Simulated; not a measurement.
A structure of Al0.25Ga0.75N (wurtzite type, (0001) cell of 16 atoms) strained to GaN (held in plane at the lattice of GaN; the alloy is one fixed pattern in a 16-atom cell, repeated, and so ordered) off equilibrium:

```
CELL_PARAMETERS angstrom
      6.43629     0.00000     0.00000
     -3.21814     5.57399     0.00000
      0.00000     0.00000     5.16311
ATOMIC_POSITIONS crystal
  Al 0.16667 0.33333 0.00000
  Ga 0.16667 0.83333 0.00000
  Ga 0.66667 0.33333 0.00000
  Ga 0.66667 0.83333 0.00000
  N  0.16667 0.33333 0.37600
  N  0.16667 0.83333 0.37600
  N  0.66667 0.33333 0.37600
  N  0.66667 0.83333 0.37600
  Ga 0.33333 0.16667 0.50000
  Ga 0.33333 0.66667 0.50000
  Al 0.83333 0.16667 0.50000
  Ga 0.83333 0.66667 0.50000
  N  0.33333 0.16667 0.87600
  N  0.33333 0.66667 0.87600
  N  0.83333 0.16667 0.87600
  N  0.83333 0.66667 0.87600
```

Computed with PBE (plane waves to 420 eV, PAW). No spin–orbit coupling. Its k-point mesh 6×6×6, Fermi–Dirac width 0.01 eV.

**Question.** What forces act on the atoms (eV/Å, in the order given), and what is the pressure?

**Answer.** 
| atom | Fx | Fy | Fz |
|---|---|---|---|
| Al1 | 0.004 | 0.002 | -0.206 |
| Ga2 | 0.029 | 0.017 | -0.221 |
| Ga3 | -0.015 | -0.022 | -0.202 |
| Ga4 | -0.027 | -0.002 | -0.202 |
| N5 | -0.758 | -0.438 | -0.453 |
| N6 | 0.000 | 0.000 | 0.207 |
| N7 | 0.745 | -0.430 | 0.539 |
| N8 | -0.001 | 0.860 | 0.539 |
| Ga9 | 0.015 | 0.022 | -0.202 |
| Ga10 | 0.027 | 0.002 | -0.202 |
| Al11 | -0.004 | -0.002 | -0.206 |
| Ga12 | -0.029 | -0.017 | -0.221 |
| N13 | -0.745 | 0.430 | 0.539 |
| N14 | 0.001 | -0.860 | 0.539 |
| N15 | 0.758 | 0.438 | -0.453 |
| N16 | 0.000 | 0.000 | 0.207 |

Pressure: -1.27 GPa.
